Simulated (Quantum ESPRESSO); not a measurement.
A self-consistent single point of CrGa4 (Im-3m, 5 atoms in the cell) with Quantum ESPRESSO

Method: LDA (PZ), GBRV 1.5 ultrasoft (LDA) pseudopotentials (plane waves; Quantum ESPRESSO).

The input file:

```fortran
&control
  calculation = 'scf',
  prefix = 'crga4',
  outdir = './work',
  pseudo_dir = './',
  tprnfor = .true.,
  tstress = .true.,
/
&system
  ibrav = 0,
  nat = 5,
  ntyp = 2,
  ecutwfc = 50,
  ecutrho = 400,
  occupations = 'smearing',
  smearing = 'fermi-dirac',
  degauss = 0.0073499,
/
&electrons
  conv_thr = 1.0d-10,
  mixing_beta = 0.4,
/
ATOMIC_SPECIES
Cr    51.9961  cr_lda_v1.5.uspp.F.UPF
Ga    69.7230  ga_lda_v1.4.uspp.F.UPF
CELL_PARAMETERS angstrom
  -2.8130350000     2.8130350000     2.8130350000
   2.8130350000    -2.8130350000     2.8130350000
   2.8130350000     2.8130350000    -2.8130350000
ATOMIC_POSITIONS crystal
Cr    0.0000000000    0.0000000000    0.0000000000
Ga    0.0000000000    0.0000000000    0.5000000000
Ga    0.0000000000    0.5000000000    0.0000000000
Ga    0.5000000000    0.5000000000    0.5000000000
Ga    0.5000000000    0.0000000000    0.0000000000
K_POINTS automatic
4 4 4  0 0 0
```

Output (repeated stretches shortened):

```
     Message from routine setup:
     using ibrav=0 with symmetry is DISCOURAGED, use correct ibrav instead
     G-vector sticks info
     --------------------
     sticks:   dense  smooth     PW     G-vecs:    dense   smooth      PW
     Sum        2543    1267    411                81037    28675    5425

     bravais-lattice index     =            0
     lattice parameter (alat)  =       9.2073  a.u.
     unit-cell volume          =     600.8720 (a.u.)^3
     number of atoms/cell      =            5
     number of atomic types    =            2
     number of electrons       =        90.00
     number of Kohn-Sham states=           54
     kinetic-energy cutoff     =      50.0000  Ry
     charge density cutoff     =     400.0000  Ry
     scf convergence threshold =      1.0E-10
     mixing beta               =       0.4000
     number of iterations used =            8  plain     mixing
     Exchange-correlation=  SLA  PZ   NOGX NOGC
                           (   1   1   0   0   0   0   0)

     crystal axes: (cart. coord. in units of alat)
               a(1) = (  -0.577350   0.577350   0.577350 )
               a(2) = (   0.577350  -0.577350   0.577350 )
               a(3) = (   0.577350   0.577350  -0.577350 )

     reciprocal axes: (cart. coord. in units 2 pi/alat)
               b(1) = (  0.000000  0.866025  0.866025 )
               b(2) = (  0.866025  0.000000  0.866025 )
               b(3) = (  0.866025  0.866025  0.000000 )

     ./cr_lda_v1.5.uspp.F.UPF
     Pseudo is Ultrasoft + core correction, Zval = 14.0
     Using radial grid of  857 points,  6 beta functions with:
     Q(r) pseudized with  8 coefficients,  rinner =    0.950   0.950   0.950
                                                       0.950   0.950

     ./ga_lda_v1.4.uspp.F.UPF
     Pseudo is Ultrasoft + core correction, Zval = 19.0
     Using radial grid of  871 points,  6 beta functions with:
     Q(r) pseudized with  8 coefficients,  rinner =    1.250   1.250   1.250
                                                       1.250   1.250

     atomic species   valence    mass     pseudopotential
     Cr               14.00    51.99610     Cr( 1.00)
     Ga               19.00    69.72300     Ga( 1.00)

     48 Sym. Ops., with inversion, found

   Cartesian axes

     site n.     atom                  positions (alat units)
         1        Cr     tau(   1) = (   0.0000000   0.0000000   0.0000000  )
         2        Ga     tau(   2) = (   0.2886751   0.2886751  -0.2886751  )
         3        Ga     tau(   3) = (   0.2886751  -0.2886751   0.2886751  )
         4        Ga     tau(   4) = (   0.2886751   0.2886751   0.2886751  )
         5        Ga     tau(   5) = (  -0.2886751   0.2886751   0.2886751  )

     number of k points=     8  Fermi-Dirac smearing, width (Ry)=  0.0073
                       cart. coord. in units 2pi/alat
        k(    1) = (   0.0000000   0.0000000   0.0000000), wk =   0.0312500
        k(    2) = (   0.2165064   0.2165064   0.0000000), wk =   0.3750000
        k(    3) = (  -0.4330127  -0.4330127   0.0000000), wk =   0.1875000
   [... 5 lines left out ...]

     Dense  grid:    81037 G-vectors     FFT dimensions: (  60,  60,  60)

     Smooth grid:    28675 G-vectors     FFT dimensions: (  45,  45,  45)

     Initial potential from superposition of free atoms

     starting charge      85.0000, renormalised to      90.0000

     negative rho (up, down):  6.757E-04 0.000E+00

     Self-consistent Calculation

     iteration #  1     ecut=    50.00 Ry     beta= 0.40
     Davidson diagonalization with overlap
     ethr =  1.00E-02,  avg # of iterations =  4.1

     negative rho (up, down):  1.938E-04 0.000E+00

     total energy              =   -1805.28396969 Ry
     estimated scf accuracy    <      66.53570289 Ry

     iteration #  2     ecut=    50.00 Ry     beta= 0.40
     Davidson diagonalization with overlap
     ethr =  1.00E-02,  avg # of iterations =  4.1

     negative rho (up, down):  6.302E-04 0.000E+00

     total energy              =   -1833.48131197 Ry
     estimated scf accuracy    <      28.27796360 Ry

     iteration #  3     ecut=    50.00 Ry     beta= 0.40
     Davidson diagonalization with overlap
     ethr =  1.00E-02,  avg # of iterations =  4.1

     negative rho (up, down):  4.563E-04 0.000E+00

     total energy              =   -1835.16821310 Ry
     estimated scf accuracy    <       3.77444664 Ry

   [... 17 blocks of this kind left out ...]

     iteration # 21     ecut=    50.00 Ry     beta= 0.40
     Davidson diagonalization with overlap
     ethr =  5.16E-13,  avg # of iterations =  2.0

     negative rho (up, down):  6.004E-04 0.000E+00

     total energy              =   -1835.44876714 Ry
     estimated scf accuracy    <          2.2E-10 Ry

     iteration # 22     ecut=    50.00 Ry     beta= 0.40
     Davidson diagonalization with overlap
     ethr =  2.40E-13,  avg # of iterations =  2.1

     negative rho (up, down):  6.004E-04 0.000E+00

     End of self-consistent calculation

          k = 0.0000 0.0000 0.0000 (  3559 PWs)   bands (ev):

   -82.6535 -82.6535 -82.6535 -82.6508 -82.6508 -82.6508 -82.6486 -82.6486
   -82.5524 -82.5524 -82.5524 -82.5488 -59.3633 -31.1046 -31.1046 -31.1046
    -3.7158  -3.7158  -3.6325  -3.6208  -3.6208  -3.5611  -3.5611  -3.5611
    -3.4293  -3.4293  -3.4293  -3.4079  -3.4079  -3.4079  -3.3014  -3.3014
    -3.3014  -3.1656  -3.1656  -3.1656   0.7475   7.4186   7.4186   7.4186
     9.8645   9.8645   9.8645  10.4628  10.4628  10.4628  10.8189  10.8189
    13.4310  13.4310  13.4310  15.5000  16.0373  16.0373

          k = 0.2165 0.2165 0.0000 (  3601 PWs)   bands (ev):

   -82.6534 -82.6533 -82.6529 -82.6511 -82.6511 -82.6505 -82.6494 -82.6490
   -82.5525 -82.5525 -82.5519 -82.5494 -59.3632 -31.1061 -31.1054 -31.1046
    -3.6867  -3.6484  -3.5926  -3.5828  -3.5772  -3.5657  -3.5145  -3.5136
    -3.4475  -3.4380  -3.4312  -3.4189  -3.4016  -3.3992  -3.3368  -3.3160
    -3.3140  -3.2544  -3.2097  -3.2067   1.3429   5.7073   6.6841   7.0915
     8.9425   9.6511   9.9365   9.9957  10.2021  11.6188  11.8753  12.0139
    13.8600  13.8926  14.5434  16.2507  16.9536  17.1199

   [... 6 blocks of this kind left out ...]

     the Fermi energy is    10.7182 ev

!    total energy              =   -1835.44876714 Ry
     estimated scf accuracy    <          3.7E-12 Ry
     smearing contrib. (-TS)   =      -0.00188887 Ry
     internal energy E=F+TS    =   -1835.44687827 Ry

     The total energy is F=E-TS. E is the sum of the following terms:
     one-electron contribution =   -1479.55577054 Ry
     hartree contribution      =     775.29205937 Ry
     xc contribution           =    -213.11400898 Ry
     ewald contribution        =    -918.06915812 Ry

     convergence has been achieved in  22 iterations

     negative rho (up, down):  6.004E-04 0.000E+00

     Forces acting on atoms (cartesian axes, Ry/au):

     atom    1 type  1   force =     0.00000000    0.00000000    0.00000000
   [... zero for the other atoms too ...]

     Total force =     0.000000     Total SCF correction =     0.000000

     negative rho (up, down):  6.004E-04 0.000E+00
          total   stress  (Ry/bohr**3)                   (kbar)     P=      -56.32
  -0.00038285   0.00000000   0.00000000          -56.32        0.00        0.00
   0.00000000  -0.00038285  -0.00000000            0.00      -56.32       -0.00
   0.00000000   0.00000000  -0.00038285            0.00        0.00      -56.32

   JOB DONE.
```

The run converged in 22 iterations.

The starting cell comes from a database of computed structures (which also holds hypothetical and non-ambient phases and stackings), without a prior relaxation at this level. Its lattice was rescaled by up to half a per cent. Spin polarisation is off. With a pressure of about -6 GPa the cell is away from its equilibrium volume at this level.

Cost on one core of a shared machine: roughly 2 min.
